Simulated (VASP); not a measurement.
# BP: transverse stress against strain

BP (zinc blende, F-43m, 11.635 Å³/atom and stress up to 0.01 GPa in the relaxed cell, cube axes along x, y and z) under a strain ε along a cube axis (axis z), the other axes held. r2SCAN in VASP (plane waves, PAW), 600 eV, 12×12×12 Γ-centred mesh, Gaussian smearing 0.05 eV; ions are relaxed, or left where forces stay under 0.02 eV/Å, within the symmetry of each cell. Stress is positive for a compressed cell.

Here s stands for strain and y for stress xx.

| strain (%) | stress xx (GPa) |
|---|---|
| -3.00 | ? |
| -1.50 | 1.20 |
| -1.00 | 0.79 |
| -0.50 | 0.39 |
| 0.00 | 0.01 |
| 0.50 | -0.35 |
| 1.00 | -0.69 |
| 1.50 | -1.01 |

### Question
Using a straight line, estimate the missing y at s = -3.00 from the other rows, showing the fit.

### Answer
Means: s 0, y 0.049. About the means, the sum of products is -5.1650 and the sum of squares of s is 7.0000; the slope is their ratio. Least squares gives y = 0.049 - 0.7379·s. Residuals (row less fit): 0.044, 0.003, -0.028, -0.039, -0.030, -0.001, 0.048; standard error 0.039 (degrees of freedom: 5). The slope gives the elastic constant C12 = 74 ± 1 GPa (± standard error of the fit, which holds the terms cut off). At the withheld row, y = 0.049 - 0.7379 × (-3.0) = 2.263 GPa. The calculation gives 2.59 GPa, 0.327 GPa above the prediction (9.1 % of the range of y in the table). The row lies outside the fitted rows, so this is an extrapolation. From the scatter of the fitted rows alone, a prediction at this place has a standard error of 0.060 GPa, so the miss is 5.5 times that.

A polynomial of degree 2 through the 12 other runs of the series gives 2.58 there, so most of the miss is curvature that the fit leaves out. Rows are the converged runs of the series near zero and its far end, less any whose ions stayed unrelaxed beside relaxed ones; series whose fitted rows scatter by over a few per cent of the range, as at a crossing or softening among them, aren't shown in this form. Most that stay on the fit to the last digits aren't either.
